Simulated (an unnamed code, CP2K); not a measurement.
An unnamed-code input for a self-consistent single point of Cs2O (P1, 3 atoms in the cell) (DFT, PBEsol, plane waves, PAW files made with PBE):

Unnamed-code input:
```yaml
# Cs2O
crystal:
  lattice:
    - [2.098965, 1.211838, 6.697997]
    - [-2.098965, 1.211838, 6.697997]
    - [0.000000, -2.423676, 6.697997]
  atoms:
    - { symbol: Cs, position: [0.254129, 0.258779, 0.256815] }
    - { symbol: Cs, position: [0.751620, 0.735487, 0.743520] }
    - { symbol: O, position: [-0.005749, 0.005734, -0.000335] }
basis:
  ecutwfc: 420.0
kpoints:
  mp_grid:
    grid: [8, 8, 8]
hamiltonian:
  xc: pbesol
  pseudopotentials:
    paw: { folder: ./paw }
    kind: paw
scf:
  occupations:
    method: fixed
output:
  forces: true
  eigenvalues: true
  stress: true
```

Task: Give the CP2K input for the same structure, mesh, smearing and functional.

Result: This is the input that was run; spellings and numerical settings could be chosen otherwise.

```
&GLOBAL
  PROJECT scf
  RUN_TYPE ENERGY_FORCE
  PRINT_LEVEL MEDIUM
&END GLOBAL
&FORCE_EVAL
  METHOD Quickstep
  STRESS_TENSOR ANALYTICAL
  &DFT
    BASIS_SET_FILE_NAME BASIS_MOLOPT
    POTENTIAL_FILE_NAME GTH_POTENTIALS
    &QS
      METHOD GPW
      EPS_DEFAULT 1E-10
    &END QS
    &MGRID
      CUTOFF 500
      REL_CUTOFF 40
      NGRIDS 5
    &END MGRID
    &SCF
      SCF_GUESS ATOMIC
      EPS_SCF 1E-7
      MAX_SCF 100
      ADDED_MOS 5
      &DIAGONALIZATION
        ALGORITHM STANDARD
      &END DIAGONALIZATION
      &MIXING
        METHOD BROYDEN_MIXING
        ALPHA 0.2
        NBUFFER 8
      &END MIXING
    &END SCF
    &KPOINTS
      SCHEME MACDONALD 8 8 8 0.0625 0.0625 0.0625
    &END KPOINTS
    &XC
      &XC_FUNCTIONAL
        &PBE
          PARAMETRIZATION PBESOL
        &END PBE
      &END XC_FUNCTIONAL
    &END XC
    &PRINT
      &MO
        EIGENVALUES T
        OCCUPATION_NUMBERS T
        NDIGITS 8
        FILENAME mo
        &EACH
          QS_SCF 0
        &END EACH
        ADD_LAST NUMERIC
      &END MO
      &MULLIKEN ON
      &END MULLIKEN
    &END PRINT
  &END DFT
  &SUBSYS
    &CELL
      A 7.12301700 0.00000000 0.00000000
      B 5.88599800 4.01153300 0.00000000
      C 5.88599800 1.81504000 3.57743400
      PERIODIC XYZ
    &END CELL
    &COORD
      SCALED
      Cs       0.25412900     0.25877900     0.25681500
      Cs       0.75162000     0.73548700     0.74352000
      O       -0.00574900     0.00573400    -0.00033500
    &END COORD
    &KIND Cs
      BASIS_SET DZVP-MOLOPT-SR-GTH
      POTENTIAL GTH-PBE-q9
    &END KIND
    &KIND O
      BASIS_SET DZVP-MOLOPT-SR-GTH
      POTENTIAL GTH-PBE-q6
    &END KIND
  &END SUBSYS
  &PRINT
    &FORCES ON
    &END FORCES
    &STRESS_TENSOR ON
    &END STRESS_TENSOR
  &END PRINT
&END FORCE_EVAL
```

Basis settings and potentials, where a program has them, do not carry over. This input uses DFT PBEsol, GPW, DZVP-MOLOPT-SR-GTH basis, GTH-PBE potentials (GTH_POTENTIALS).

The starting cell comes from a database of computed structures (which also holds hypothetical and non-ambient phases and stackings), without a prior relaxation at this level. For this run, on top of that: atoms moved at random.
